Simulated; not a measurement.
How the band gap of SnO₂ (model structure, started from the polar ZrO2 type, relaxed to the non-polar Pbcn, No. 60, 12 atoms in the cell) moves with the method

No measured value is used here.

```json
[
 {"level (code)": "LDA", "value (eV)": "(withheld)"},
 {"level (code)": "PBEsol", "value (eV)": "1.25"},
 {"level (code)": "PBEsol+SOC", "value (eV)": "1.27"},
 {"level (code)": "r²SCAN", "value (eV)": "2.00"},
 {"level (code)": "r²SCAN+SOC", "value (eV)": "2.01"},
 {"level (code)": "HSE06", "value (eV)": "(withheld)"}
]
```

Problem. Complete the blanks.

Solution. 
- LDA, value (eV): 1.21
- HSE06, value (eV): 3.04

Computed values are for a static lattice. Spin–orbit coupling is included only where a level's name says +SOC; with heavier elements it mostly lowers gaps and can invert bands.  Values are at the PBEsol cell. Gaps are read on the k mesh: 6×8×6 for LDA, PBEsol and r²SCAN, 6×6×6 for the +SOC levels and 4×6×4 for HSE06. The slightly larger gaps with +SOC can therefore come from the mesh and don't show an effect of spin–orbit coupling. Cutoffs differ too. The program's density-functional and Hartree–Fock values are scalar-relativistic unless marked +SOC, with PAW data made under PBE.

A model structure was made by putting elements into a prototype or built by hand; it is no filed structure, need not be a known phase, and can be a saddle point held by its symmetry.
